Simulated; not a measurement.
Ge3N4 (P6₃/m, No. 176; cell taken from a computed entry) was calculated with r²SCAN (PAW).

Run with plane-wave cutoff 600 eV, 6×6×12 k mesh (along the axes of the cell as run), scalar-relativistic PAW data made under PBE.

Cell (relaxed at this level):

Ge3N4 is taken in the hexagonal space group P6₃/m (No. 176), Pearson symbol hP14. Lattice parameters: a = 8.044 Å, b = 8.044 Å, c = 3.080 Å, α = 90.00°, β = 90.00°, γ = 120.00°. Ge on 6h sees 4 N at 1.832–1.844 Å (tetrahedral). N1 on 2c has 3 Ge at 1.832 Å (trigonal planar). N2 on 6h is surrounded by 3 Ge at 1.836–1.844 Å (trigonal planar). (Neighbours: up to the widest gap in distance over summed covalent radii, below 1.35, at either atom.)

### Question
What does this level give for the Voigt–Reuss–Hill bulk modulus, polycrystal shear modulus (Hill average), Young modulus and Poisson ratio?

### Answer

Voigt–Reuss–Hill bulk modulus: 199 GPa
polycrystal shear modulus (Hill average): 88.0 GPa
Young modulus: 230 GPa
Poisson ratio: 0.307

Note: the relaxation could not lower the start's symmetry, so the cell can be a saddle point above a distorted one.

Elastic constants are with the ions relaxed.

Static lattice: no zero-point or thermal effects.

The result took around 3.0 core-hours (rough).
